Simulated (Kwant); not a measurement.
Kwant, Hückel tight-binding model, one pz orbital an atom, one spin, coherent transport at 0 K. Conductance is in e²/h.

Device: π system c1ccc2c(c1)c1ccccc1c1ccccc21 between two chain leads. The π system is taken as planar. Atoms are numbered from 0 in the order of the SMILES. Site energies (eV, carbon 0): [0.0, 0.0, 0.0, 0.0, 0.0, 0.0, 0.0, 0.0, 0.0, 0.0, 0.0, 0.0, 0.0, 0.0, 0.0, 0.0, 0.0, 0.0]. Bonds (i, j, β in eV): (0,1,-3) (1,2,-3) (2,3,-3) (3,4,-3) (4,5,-3) (4,6,-3) (6,7,-3) (7,8,-3) (8,9,-3) (9,10,-3) (10,11,-3) (11,12,-3) (12,13,-3) (13,14,-3) (14,15,-3) (15,16,-3) (16,17,-3) (5,0,-3) (11,6,-3) (17,12,-3) (17,3,-3). Leads: chains of hopping −4.5 eV, joined by −0.9 eV to atoms 0 and 7.

Site energies and bond integrals are typed Hückel values.

Sweep values stay those of the base run.

One input was changed, with this effect: transmission at E = 0 < 1e-12 → 0.00071.

Task: Which change was it?
A. contacts moved from atoms [0, 7] to [0, 13]
B. contacts moved from atoms [0, 7] to [2, 7]
C. contacts moved from atoms [0, 7] to [0, 14]
D. contacts moved from atoms [0, 7] to [0, 8]
E. contacts moved from atoms [0, 7] to [0, 10]
F. contacts moved from atoms [0, 7] to [0, 1]

Result: C, contacts moved from atoms [0, 7] to [0, 14]
